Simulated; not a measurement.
# A computed series for KF: response to strain

Consider KF in the rock salt structure (space group Fm-3m, No. 225; a = 5.318 Å). Axes: x, y, z lie along the cube axes.

Strains are applied to the cell and any free atomic positions relax; under biaxial strain the out-of-plane vector relaxes too; under stress the whole cell relaxes.

The values are results of r2SCAN, PAW, 500 eV (no SOC), not measurements.

Notes on the quantities. pressure: mean of the normal stresses, compression positive.

```csv
change,shortest interatomic distance,band gap,space group,pressure
base,2.659 Å,6.91 eV,Fm-3m (No. 225),0.00 GPa
"biaxial strain +4.39 %, plane normal [111], relaxed out of plane",2.696 Å,6.64 eV,R-3m (No. 166),-1.30 GPa
isotropic strain −5.94 %,2.501 Å,8.01 eV,Fm-3m (No. 225),10.22 GPa
isotropic strain −3.00 %,2.579 Å,7.43 eV,Fm-3m (No. 225),4.04 GPa
isotropic strain −2.09 %,2.604 Å,7.27 eV,Fm-3m (No. 225),2.62 GPa
isotropic strain +4.79 %,2.787 Å,6.21 eV,Fm-3m (No. 225),-3.51 GPa
uniaxial strain ε_yy = −4.32 %,2.544 Å,7.07 eV,I4/mmm (No. 139),?
uniaxial strain ε_yy = +0.78 %,2.659 Å,6.86 eV,I4/mmm (No. 139),-0.27 GPa
tensor shear ε_yz = +0.99 %,2.659 Å,6.90 eV,Immm (No. 71),-0.01 GPa
"uniaxial stress, 1 GPa compression along z",2.625 Å,6.94 eV,I4/mmm (No. 139),–
```

Task: What belongs in the blank marked "?"?

Result: 
- uniaxial strain ε_yy = −4.32 %, pressure: 1.96 GPa

Beyond what the load breaks, stability against distortions was not tested.
